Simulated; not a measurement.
Output of an unnamed-code run (abridged):

```
WARN dft: RAYON_NUM_THREADS=1 ignored (pool sized by the plan → 1); use --threads N
Pseudopotentials: kind: paw
Pseudopotential: Ga, paw, valence charge 13
Pseudopotential: N, paw, valence charge 5
Crystal: 2 atoms, lattice volume = 19.646 Å³
Basis set: ecut = 420 eV, 387 PW (Γ), exchange–correlation on 48×48×48 points (8 copies of the dense FFT grid, shifted against one another)
Bands: 13, of which v1, the nominal top of the filled ones, is band 9 counted from 1 (8 counted from 0)
Symmetry: 48 space group operations
Space group: Fm-3m (ITA 225), of the structure as read, at distance tolerance 2.7e-5 Å
k-points: 47 of 1000
PAW frozen core: Ga, regenerated for the run's functional, and the local potential with it
PAW frozen core: N, regenerated for the run's functional, and the local potential with it
Initial density: superposition of atomic densities (neutral atoms: chi_scale 0, normalization atom), corrected by the library's trained network
Initial wavefunctions: pseudopotential atomic-orbital guess
Eigensolver: davidson
Functional: x = pbesol(κ = 0.804, μ = 0.12345679012345678), c = pbesol(β = 0.046)
SCF iter   1: F=—  HF=-4121.972727 eV  |F-HF|=—  |Δ(HF+E_count)|=         —  Δρ=1.25e-2  dr2=2.97e-2  ethr=1.77e-3  ⟨swp⟩=4.6  Hψ=3178  notcnv=0
all-band conjugate gradients solve this SCF's bands
preconditioner: auto → none
SCF iter   2: F=—  HF=-4121.965147 eV  |F-HF|=—  |Δ(HF+E_count)|=   7.58e-3  Δρ=4.63e-3  dr2=4.67e-3  ethr=1.65e-4  ⟨swp⟩=2.0  Hψ=1167  notcnv=0
SCF iter   3: F=—  HF=-4121.963957 eV  |F-HF|=—  |Δ(HF+E_count)|=   1.19e-3  Δρ=1.06e-3  dr2=9.13e-5  ethr=2.59e-5  ⟨swp⟩=2.2  Hψ=999  notcnv=0
SCF iter   4: F=—  HF=-4121.963870 eV  |F-HF|=—  |Δ(HF+E_count)|=   8.70e-5  Δρ=3.34e-4  dr2=8.18e-6  ethr=5.07e-7  ⟨swp⟩=2.0  Hψ=1151  notcnv=0
iter 5 did not close the SCF: its close was put off for the readings that it lacked (scf_convergence_deferred on its scf_iter line)
SCF iter   5: F=-4121.963870 eV  HF=-4121.963870 eV  |F-HF|=2.16e-8  |Δ(HF+E_count)|=   1.43e-7  Δρ=2.45e-5  dr2=7.12e-8  ethr=4.54e-8  ⟨swp⟩=2.0  Hψ=999  notcnv=0
SCF iter   6: F=-4121.963870 eV  HF=-4121.963870 eV  |F-HF|=2.73e-12  |Δ(HF+E_count)|=   9.26e-9  Δρ=3.57e-6  dr2=1.06e-9  ethr=3.96e-10  ⟨swp⟩=2.4  Hψ=1998  notcnv=0
SCF 1 converged in 6 iterations: F = -4121.963870 eV  dr2 = 1.06e-9
SCF converged after 6 iterations
Free energy (F): -4121.963870 eV
Harris-Foulkes:  -4121.963870 eV  (|F-HF|=2.73e-12)
Internal energy: -4121.963870 eV  (E = F + TS)
E sigma→0 (E₀):  -4121.963870 eV
Fermi energy:    12.487427 eV
--- Per-component energies (eV) ---
  E_band       = 33.780046
  E_kinetic    = 245.842258
  E_local      = -1700.451926  (includes V_loc(G=0)·N_el)
  E_nonlocal   = 477.858809
  E_hartree    = 793.385474
  E_xc         = -126.928543
  E_vxc        = -133.051676  (∫ρ·V_xc dr)
  E_paw        = -2079.323994  (= ΣΔE_a)
  E_vpaw       = -443.188854  (= ΣTr[D̂ρ^β])
  E_aug_tail   = -0.000095  (compensation charges beyond the density's cutoff)
  E_ewald      = -1733.236931
  E_core_change = 0.891077  (= ΣΔE_core)
  E_smearing   = -0.000000  (= −TS)
  E_closure    = 0.000000  (closes the sum)
  Σ components = -4121.963870   (vs F -4121.963870, Δ=0.00e0)
--- Forces (eV/Å), atoms counted from 1 ---
  atom   1  Ga    -0.00000000     0.00000000     0.00000000
  atom   2  N      0.00000000    -0.00000000     0.00000000
  max |Σ_I F_I| component: 1.07e-29 eV/Å
--- Stress (GPa, compression-positive) ---
       -9.424348       0.000000       0.000000
        0.000000      -9.424348       0.000000
       -0.000000       0.000000      -9.424348
  P = ⅓ Tr σ = -9.4243 GPa (-94.243 kbar)
  The stress holds the Pulay correction. Without it, at fixed plane waves, as pw.x and ABINIT print it: P = -10.0477 GPa
--- Band table (eV; the first three rows and the last of 47) ---
  k-point 0: bands = ["-4.5598", "-1.6833", "-1.6833", "-1.6833", "-1.5962", "-1.5962", "11.8768", "11.8768", "11.8768", "14.1289", "26.6283", "26.6283", "26.6283"]
  k-point 1: bands = ["-4.3719", "-1.6897", "-1.6744", "-1.6744", "-1.6071", "-1.6071", "10.6445", "11.8958", "11.8958", "15.1497", "24.2604", "25.7627", "25.7627"]
  k-point 2: bands = ["-3.8281", "-1.7055", "-1.6931", "-1.6931", "-1.5934", "-1.5934", "8.6404", "11.9537", "11.9537", "16.4299", "22.2273", "24.0460", "24.0460"]
  k-point 46: bands = ["-2.9425", "-1.7335", "-1.6385", "-1.6077", "-1.4292", "1.1236", "6.6148", "7.7860", "7.8723", "16.5594", "21.7480", "22.3757", "22.8462"]
```

The structure:

```
CELL_PARAMETERS angstrom
      0.00000     2.14164     2.14164
      2.14164     0.00000     2.14164
      2.14164     2.14164     0.00000
ATOMIC_POSITIONS crystal
  Ga 0.00000 0.00000 0.00000
  N  0.50000 0.50000 0.50000
```

### Question
Write an input that gives this output.

### Answer
Other spellings and defaults could give the same log, and not every line can be read from it. The input that was run (DFT, PBEsol, plane waves, default PAW files made with PBE):

Unnamed-code input:
```yaml
# GaN
crystal:
  lattice:
    - [0.000000, 2.141641, 2.141641]
    - [2.141641, 0.000000, 2.141641]
    - [2.141641, 2.141641, 0.000000]
  atoms:
    - { symbol: Ga, position: [0.000000, 0.000000, 0.000000] }
    - { symbol: N, position: [0.500000, 0.500000, 0.500000] }
basis:
  ecutwfc: 420.0
kpoints:
  mp_grid:
    grid: [10, 10, 10]
hamiltonian:
  xc: pbesol
  pseudopotentials:
    kind: paw
scf:
  occupations:
    method: fermi_dirac
    width: 0.01
output:
  forces: true
  eigenvalues: true
  stress: true
```

The starting cell comes from a database of computed structures (which also holds hypothetical and non-ambient phases and stackings), without a prior relaxation at this level. Its lattice was rescaled by up to half a per cent. With a pressure of about -9 GPa the cell is away from its equilibrium volume at this level. The unnamed code's pressure includes its estimate of the finite-basis (Pulay) stress. Without the estimate this run gives -10.05 GPa.

The unnamed code is a first-principles code.
